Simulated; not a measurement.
The reference is Ag₃SI in the anti-perovskite structure (space group Pm-3m, No. 221; a = 4.8687 Å).

Levels (PAW): PBEsol (420 eV, no spin-orbit coupling); HSE06 (420 eV, without spin-orbit coupling).

The geometry is relaxed with PBEsol.

| Quantity | Result |
|---|---|
| PBEsol lowest conduction level above the VBM at special points | Γ 0.71 eV; M 0.88 eV; X 2.53 eV |

With HSE06 at the same geometry, the lowest conduction level above the VBM at special points goes from Γ 0.71 eV; M 0.88 eV; X 2.53 eV to Γ 1.83 eV; M 2.11 eV; X 3.91 eV.

Single points use the geometry relaxed with PBEsol. HSE06 gaps are upper bounds (no full band path). The levels and masses belong to the bands next to the band gap. Whether these cells are dynamically stable was not tested.
